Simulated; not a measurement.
## CO on the 1x1 (111) surface of fcc Rh, one in a 1x1 cell, started at the site 'hollow Rh-Rh-Rh over Rh at depth 2.2 Å'

Method: PBE (plane waves to 420 eV, PAW).

Set-up: 6 atoms, 6.5 Å thick at the start under the adsorbate (thin: gaps and levels are the slab's own); mesh 12x12x1; 0.1 eV smearing; dipole correction on; 2 atoms held, the rest relaxed; held to the start's symmetry, so lower structures may exist; no spin, no spin-orbit, no U, no dispersion correction. At the end it is bonded to 3 Rh. In PBE it is, or lies within 0.03 eV of, the lowest of the starts that converged.

```json
{
  "adsorption energy against CO(g)": "-1.16 eV",
  "work_function_of_the_top_face": "7.44 eV",
  "change_of_the_work_function": "2.29 eV",
  "change_of_the_step_from_the_bottom_to_the_top_vacuum_level_against_the_clean_slab": "2.37 eV",
  "energy_released_by_relaxation": "1.46 eV",
  "height of the binding atom over the mean of the host atoms within 0.3 Å of the top one": "1.417 Å",
  "nearest_host_atoms_of_the_binding_atom": "Rh at 2.11 Å, Rh at 3.77 Å, Rh at 6.16 Å",
  "largest_move_of_a_host_atom": "0.18 Å",
  "caution": "the clean host was not checked against rearrangement in a larger or rattled cell",
  "cost": "about 2.1 core-minutes (a rough figure)"
}
```

A negative adsorption energy means that the adsorbate is more stable on the surface than in its reference.
